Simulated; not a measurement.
Effect of biaxial strain −2.00 %, plane normal [001], relaxed out of plane on GaN

Take GaN in the zinc blende structure (space group F-43m, No. 216; a = 4.498 Å) as the base. Axes: x, y, z lie along the cube axes.

One thing is altered: biaxial strain −2.00 %, plane normal [001], relaxed out of plane (Cartesian); in-plane vectors clamped, the third vector and the atoms free.

Computed with PBEsol (PAW; 420 eV plane waves; without spin-orbit coupling). k-mesh 13×13×13 (Γ-centred); smearing 0.05 eV (Fermi–Dirac).

```tsv
quantity	base	changed	shift
energy relative to the base (free energy F)	0 meV/atom	+7.7 meV/atom	+7.7 meV/atom
pressure (mean of the normal stresses, compression positive)	0.00 GPa	3.69 GPa	+3.69 GPa
band gap	1.70 eV	1.75 eV	+0.05 eV
gap character	direct at Γ	direct at Γ	–
electron mass	0.15 mₑ (at Γ)	0.17 mₑ out of plane, 0.16 mₑ in plane (at Γ)	–
valence-band top at Γ (three highest levels, from the VBM)	0.00, 0.00, 0.00 eV	0.00, 0.00, -0.21 eV	–
valley order (the lowest conduction-band minima on the path, energy above the VBM, named in the base's zone; higher minima, such as the base's X valleys, are not listed)	Γ 1.70 eV	Γ 1.75 eV; X along [010] 3.07 eV	–
out-of-plane strain	–	+2.12 %	–
ratio −ε⊥/ε∥	–	1.06	–
mean in-plane stress (compression positive)	–	+5.5 GPa	–
```

Effective masses come from finite differences of ±0.01 Å⁻¹. Stability against distortions was not tested. This is not the structure that GaN has at room temperature and ambient pressure.
